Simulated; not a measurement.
Consider Cl vacancy in RbCl (Fm-3m), charge state +1. All values below come from PBE, PAW (plane waves to 420 eV).

Settings: 64 host sites, the relaxed PBE lattice, the Γ point alone, smearing 0.01 eV, spin-restricted, no image-charge correction. No zero-point or tunnelling terms. The charge state is imposed; whether it is stable for some Fermi level was not computed. Forms of the defect that were not tried may lie lower.

Barriers: single points on a 2×2×2 k-point mesh shifted by half a step at the bands' geometries.

The step: a nearby Cl atom hops onto the vacant site. Atoms about the jump, Cartesian Å from the middle of the jump, before and after:

```json
[
 {"atom": "Cl1", "x0": "0.00", "y0": "-1.60", "z0": "-1.60", "x1": "0.00", "y1": "1.60", "z1": "1.60"},
 {"atom": "Rb2", "x0": "0.00", "y0": "-1.88", "z0": "1.68", "x1": "0.00", "y1": "-1.68", "z1": "1.87"},
 {"atom": "Rb3", "x0": "0.00", "y0": "1.68", "z0": "-1.88", "x1": "0.00", "y1": "1.88", "z1": "-1.68"},
 {"atom": "Rb4", "x0": "-3.37", "y0": "-1.68", "z0": "-1.68", "x1": "-3.56", "y1": "-1.68", "z1": "-1.68"},
 {"atom": "Rb5", "x0": "-3.55", "y0": "1.68", "z0": "1.68", "x1": "-3.36", "y1": "1.69", "z1": "1.69"},
 {"atom": "Cl6", "x0": "-3.28", "y0": "1.68", "z0": "-1.61", "x1": "-3.29", "y1": "1.61", "z1": "-1.68"},
 {"atom": "Cl7", "x0": "-3.28", "y0": "-1.60", "z0": "1.69", "x1": "-3.28", "y1": "-1.68", "z1": "1.61"}
]
```

Q: Predict the transition state.

A: 
```tsv
atom	x	y	z
Cl1	-0.52	0.00	0.00
Rb2	-0.02	-2.09	2.09
Rb3	-0.02	2.09	-2.09
Rb4	-3.34	-1.47	-1.47
Rb5	-3.34	1.48	1.48
Cl6	-3.42	1.86	-1.85
Cl7	-3.42	-1.85	1.86
```
It lies 0.60 eV above the start and 0.60 eV above the end. The program found a first-order saddle point. Symmetry-equivalent saddle points exist between the same ends.
